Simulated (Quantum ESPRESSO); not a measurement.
Quantum ESPRESSO run on MoPd2 (Immm, 3 atoms in the cell): self-consistent single point.

Method: PBEsol, GBRV 1.5 ultrasoft (PBESOL) pseudopotentials (plane waves; Quantum ESPRESSO).

```yaml
crystal:
  lattice:
    - [-1.37353, 1.97203, 4.11381]
    - [1.37353, -1.97203, 4.11381]
    - [1.37353, 1.97203, -4.11381]
  atoms:
    - { symbol: Mo, position: [0.00000, 0.00000, 0.00000] }
    - { symbol: Pd, position: [0.33480, 0.33480, 0.00000] }
    - { symbol: Pd, position: [0.66520, 0.66520, 0.00000] }
```

Reference input (self-consistent single point, DFT, PBEsol, plane waves, GBRV 1.5 ultrasoft (PBESOL) pseudopotentials): ecutwfc = 40 Ry; ecutrho = 320 Ry; occupations = smearing; smearing = cold; degauss = 0.019992 Ry; potentials = {Mo: mo_pbesol_v1.uspp.F.UPF, Pd: pd_pbesol_v1.4.uspp.F.UPF}; K_POINTS = automatic 10 10 10 0 0 0; conv_thr = 1e-10 Ry; mixing_beta = 0.7. This run's input differs from it in these lines:

```diff
@@ -15,5 +15,3 @@
   ecutrho = 320,
-  occupations = 'smearing',
-  smearing = 'cold',
-  degauss = 0.019992,
+  occupations = 'tetrahedra_lin',
 /
```

Output, abridged:

```
     Self-consistent Calculation

     iteration #  1     ecut=    40.00 Ry     beta= 0.70

---- Real-time Memory Report at c_bands before calling an iterative solver
           158 MiB given to the printing process from OS
           128 MiB allocation reported by mallinfo(arena+hblkhd)
------------------

     negative rho (up, down):  1.495E-01 0.000E+00

     total energy              =    -530.44507932 Ry
     estimated scf accuracy    <       8.76521443 Ry

     iteration #  2     ecut=    40.00 Ry     beta= 0.70

---- Real-time Memory Report at c_bands before calling an iterative solver
   [... lines left out ...]
           247 MiB given to the printing process from OS
           141 MiB allocation reported by mallinfo(arena+hblkhd)
------------------

     negative rho (up, down):  1.566E-01 0.000E+00

     total energy              =    -536.64533055 Ry
     estimated scf accuracy    <          5.3E-10 Ry

     iteration # 14     ecut=    40.00 Ry     beta= 0.70

---- Real-time Memory Report at c_bands before calling an iterative solver
           247 MiB given to the printing process from OS
           141 MiB allocation reported by mallinfo(arena+hblkhd)
------------------

     negative rho (up, down):  1.566E-01 0.000E+00
     End of self-consistent calculation

     the Fermi energy is    20.2188 ev

!    total energy              =    -536.64533055 Ry
     estimated scf accuracy    <          1.2E-12 Ry

     convergence has been achieved in  14 iterations

     negative rho (up, down):  1.566E-01 0.000E+00

     Forces acting on atoms (cartesian axes, Ry/au):

     atom    1 type  1   force =     0.00000000    0.00000000    0.00000000
     atom    2 type  2   force =     0.00000000    0.00000000   -0.00020778
     atom    3 type  2   force =     0.00000000    0.00000000    0.00020778

     Total force =     0.000294     Total SCF correction =     0.000004

     negative rho (up, down):  1.566E-01 0.000E+00
          total   stress  (Ry/bohr**3)                   (kbar)     P=      -47.54
  -0.00031511   0.00000000   0.00000000          -46.35        0.00        0.00
   0.00000000  -0.00034122   0.00000000            0.00      -50.20        0.00
  -0.00000000   0.00000000  -0.00031321           -0.00        0.00      -46.07

   JOB DONE.
```

The run converged in 14 iterations. Against the reference run the free energy goes up by 20.7 meV/atom, the pressure goes from -5.11 to -4.75 GPa and the largest force goes from 0.035 to 0.005 eV/Å, with its direction reversed. These shifts are numerical and belong to the 10×10×10 mesh: linear tetrahedra carry an interpolation error that shrinks on denser meshes. Quantum ESPRESSO also warns that forces and stresses with tetrahedra are not recommended, so the smaller force is no sign of a better result.

The starting cell comes from a database of computed structures (which also holds hypothetical and non-ambient phases and stackings), without a prior relaxation at this level. Spin polarisation is off. With a pressure of about -5 GPa the cell is away from its equilibrium volume at this level.

Cost on one core of a shared machine: roughly 4 min.
